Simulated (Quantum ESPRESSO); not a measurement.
Quantum ESPRESSO run on NaBr (Fm-3m, 2 atoms in the cell): self-consistent single point.

Method of the run: PBE, spin-orbit coupling, PseudoDojo fully relativistic norm-conserving (PBE) pseudopotentials (plane waves; Quantum ESPRESSO).

```xyz
2
Lattice="-2.9473 0.0000 2.9473 0.0000 2.9473 2.9473 -2.9473 2.9473 0.0000" Properties=species:S:1:pos:R:3 pbc="T T T"
Na     0.0000     0.0000     0.0000
Br    -2.9473     2.9473     2.9473
```

Reference input (self-consistent single point, DFT, PBE, plane waves, PseudoDojo standard norm-conserving (PBE) pseudopotentials): ecutwfc = 90 Ry; occupations = fixed; potentials = {Na: Na.upf, Br: Br.upf}; K_POINTS = automatic 5 5 5 0 0 0; nbnd = 14; conv_thr = 1e-08 Ry; mixing_beta = 0.3. This run's input differs from it in these lines:

```diff
@@ -14,3 +14,5 @@
    occupations = 'fixed'
-   nbnd = 14
+   nbnd = 28
+   noncolin = .true.
+   lspinorb = .true.
 /
```

Its files differ too (potentials: PseudoDojo fully relativistic norm-conserving (PBE)).

The program printed (abridged):

```
     Self-consistent Calculation

     iteration #  1     ecut=    90.00 Ry     beta= 0.30

     Threshold (ethr) on eigenvalues was too large:
     Diagonalizing with lowered threshold

     total energy              =    -123.12389743 Ry
     estimated scf accuracy    <       0.03069028 Ry

     iteration #  2     ecut=    90.00 Ry     beta= 0.30

     total energy              =    -123.12346228 Ry
     estimated scf accuracy    <       0.00735343 Ry

     iteration #  3     ecut=    90.00 Ry     beta= 0.30

     total energy              =    -123.12471027 Ry
     estimated scf accuracy    <       0.00067701 Ry

   [... 2 blocks of this kind left out ...]

     iteration #  6     ecut=    90.00 Ry     beta= 0.30

     total energy              =    -123.12477881 Ry
     estimated scf accuracy    <       0.00000004 Ry

     iteration #  7     ecut=    90.00 Ry     beta= 0.30
     End of self-consistent calculation

     highest occupied, lowest unoccupied level (ev):     1.8917    5.9957

!    total energy              =    -123.12477882 Ry
     estimated scf accuracy    <          5.4E-09 Ry

     convergence has been achieved in   7 iterations

     Forces acting on atoms (cartesian axes, Ry/au):

     atom    1 type  1   force =     0.00000000    0.00000000    0.00000000
     atom    2 type  2   force =     0.00000000    0.00000000    0.00000000

     Total force =     0.000000     Total SCF correction =     0.000000

          total   stress  (Ry/bohr**3)                   (kbar)     P=       16.62
   0.00011299  -0.00000000  -0.00000000           16.62       -0.00       -0.00
  -0.00000000   0.00011299   0.00000000           -0.00       16.62        0.00
  -0.00000000   0.00000000   0.00011299           -0.00        0.00       16.62

   JOB DONE.
```

The run converged in 7 iterations. Against the reference run the pressure hardly changes (1.64 to 1.66 GPa) and the gap on the mesh goes from 4.275 to 4.104 eV.

The starting cell comes from a database of computed structures (which also holds hypothetical and non-ambient phases and stackings), without a prior relaxation at this level. Its lattice was rescaled by a random factor within 2.5 % of one.

Cost on one core of a shared machine: roughly 40 s.
